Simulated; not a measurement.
## (Al,La)N: Al₁₃La₃N₁₆

A 32-atom cell of (Al,La)N started in the wurtzite structure, site fractions Al 0.812, La 0.188, short-range order -0.03 in the first shell of the mixed sites (0 is random, a negative value favours unlike neighbours), space group Cm at the end.

Method: PBE (plane waves to 420 eV, PAW). Scalar-relativistic, without spin–orbit coupling; PBE gaps are too small against experiment. Its k-point mesh 4×4×2, Fermi–Dirac width 0.01 eV.

- volume per atom = 12.35 Å³
- Al–N bonds = 1.953 Å on average, from 1.833 to 2.112 (52)
- La–N bonds = 2.511 Å on average, from 2.218 to 3.264 (16)
- check of the structure type = not passed: over a tenth of the atoms count other neighbours than the ideal type within 1.2 times their shortest bond (scaled by covalent radii), so no mixing enthalpy is given
- PBE gap over the mesh and listed points off it = 1.19 eV

```yaml
crystal:
  lattice:
    - [6.58881, 0.00000, 0.00000]
    - [-3.29440, 5.62075, -0.09064]
    - [0.00000, -0.16747, 10.67679]
  atoms:
    - { symbol: Al, position: [0.17296, 0.34593, 0.98911] }
    - { symbol: La, position: [0.14044, 0.28089, 0.50433] }
    - { symbol: Al, position: [0.17135, 0.84602, 0.97912] }
    - { symbol: Al, position: [0.15797, 0.80996, 0.52648] }
    - { symbol: Al, position: [0.67045, 0.34090, 0.99256] }
    - { symbol: Al, position: [0.64262, 0.28525, 0.49792] }
    - { symbol: Al, position: [0.67467, 0.84602, 0.97912] }
    - { symbol: Al, position: [0.65199, 0.80996, 0.52648] }
    - { symbol: Al, position: [0.34210, 0.18407, 0.22241] }
    - { symbol: Al, position: [0.33668, 0.16952, 0.76211] }
    - { symbol: La, position: [0.37179, 0.74358, 0.26397] }
    - { symbol: Al, position: [0.33378, 0.66756, 0.75470] }
    - { symbol: Al, position: [0.84197, 0.18407, 0.22241] }
    - { symbol: Al, position: [0.83284, 0.16952, 0.76211] }
    - { symbol: La, position: [0.85509, 0.71018, 0.25914] }
    - { symbol: Al, position: [0.82875, 0.65750, 0.74517] }
    - { symbol: N, position: [0.16598, 0.33197, 0.18197] }
    - { symbol: N, position: [0.16417, 0.32835, 0.72423] }
    - { symbol: N, position: [0.18449, 0.88242, 0.15026] }
    - { symbol: N, position: [0.16578, 0.83798, 0.70499] }
    - { symbol: N, position: [0.66011, 0.32022, 0.17346] }
    - { symbol: N, position: [0.65500, 0.30999, 0.68848] }
    - { symbol: N, position: [0.69792, 0.88242, 0.15026] }
    - { symbol: N, position: [0.67220, 0.83798, 0.70499] }
    - { symbol: N, position: [0.33147, 0.09719, 0.41232] }
    - { symbol: N, position: [0.34394, 0.18274, 0.93809] }
    - { symbol: N, position: [0.33681, 0.67363, 0.49010] }
    - { symbol: N, position: [0.33931, 0.67862, 0.93538] }
    - { symbol: N, position: [0.76573, 0.09719, 0.41232] }
    - { symbol: N, position: [0.83879, 0.18274, 0.93809] }
    - { symbol: N, position: [0.81965, 0.63929, 0.48735] }
    - { symbol: N, position: [0.83318, 0.66636, 0.92856] }
```
